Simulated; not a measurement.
## Layer couplings of BN

Some of 23 computed stackings. The model is E = E0 − Σ J_n ⟨s_i s_(i+n)⟩ a layer, n up to 3.

Methods: PBE (plane waves to 420 eV, PAW); HSE06 (plane waves to 420 eV, PAW). Geometries and values that name no level are of the first. Scalar-relativistic, without spin–orbit coupling; PBE gaps are too small against experiment. HSE06 ran on meshes of its own (6×6×6); its edges and gaps are taken over the mesh and over extra points off it, mostly where PBE has its edges.

```
Hägg sequence  E − E(3C) (meV a layer)
-------------  -----------------------
--+-++                           +21.0
+                                  0.0
--++                             +14.3
--+--++                          +17.1
----+++                           +8.0
---++                            +11.3
---+++                            +9.4
---+-+-+++                       +19.5
------+++                         +6.2
```

**Question.** Fit the couplings to all stackings.

**Answer.** J1 = +17.3, J2 = -1.5, J3 = -0.1 meV, rms error 0.0 meV a layer.
